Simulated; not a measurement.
Base system: MgSe in the rock salt structure (space group Fm-3m, No. 225; a = 5.450 Å). Axes: x, y, z lie along the cube axes.

All numbers come from Kohn–Sham DFT with the PBEsol functional, run with PAW and 420 eV plane waves, no SOC.

Before the change:

```
Item                  Result
-------------------  -------
Band gap             1.78 eV
Smallest direct gap  2.50 eV
```

Now apply this change: biaxial strain −1.67 %, plane normal [111], relaxed out of plane (Cartesian); in-plane vectors clamped, the third vector and the atoms free.

Q: Predict the new band gap, smallest direct gap and ratio −ε⊥/ε∥.

A: The band gap shrinks by 0.064 eV (1.78 eV → 1.71 eV); the smallest direct gap rises by 0.052 eV, from 2.50 eV to 2.56 eV; the ratio −ε⊥/ε∥ amounts to 0.60.

Stability against distortions was not tested.
